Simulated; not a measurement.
CrCuSe2 (model structure, from the alpha NaFeO2 type, R-3m, No. 166), treated with PBEsol (PAW).

Settings: plane-wave cutoff 520 eV, 18×18×18 k mesh, Fermi–Dirac smearing 0.05 eV, spin-polarised with parallel moments, scalar-relativistic PAW data made under PBE.

Cell (relaxed with PBEsol):

```cif
data_CrCuSe2
_chemical_formula_sum 'Cr1 Cu1 Se2'
_space_group_name_H-M_alt 'P 1'
_space_group_IT_number 1
_cell_length_a 6.30458
_cell_length_b 6.30458
_cell_length_c 6.30458
_cell_angle_alpha 33.347
_cell_angle_beta 33.347
_cell_angle_gamma 33.347
loop_
_space_group_symop_operation_xyz
  'x, y, z'
loop_
_atom_site_label
_atom_site_type_symbol
_atom_site_fract_x
_atom_site_fract_y
_atom_site_fract_z
_atom_site_occupancy
Cr1 Cr 0.00000 0.00000 0.00000 1
Cu1 Cu 0.50000 0.50000 0.50000 1
Se1 Se 0.25195 0.25195 0.25195 1
Se2 Se 0.74805 0.74805 0.74805 1
```
Starting moments (μB, in the order of the record's atoms Cr Cu Se Se): 3.0 0.0 0.0 0.0.

Q: Give the computed magnetic moment (largest site, within a sphere).

A: 
* **magnetic moment (largest site, within a sphere)**: 2.92 μB

The run finds no gap.

Note: the magnetic order was assumed, not searched for or taken from measurement; the cell keeps the symmetry of its start, so it can be a saddle point.

Moments are spin moments.

Computing time: roughly 8 core-minutes.

A model structure was made by putting elements into a prototype or built by hand; it is no filed structure, need not be a known phase, and can be a saddle point held by its symmetry.
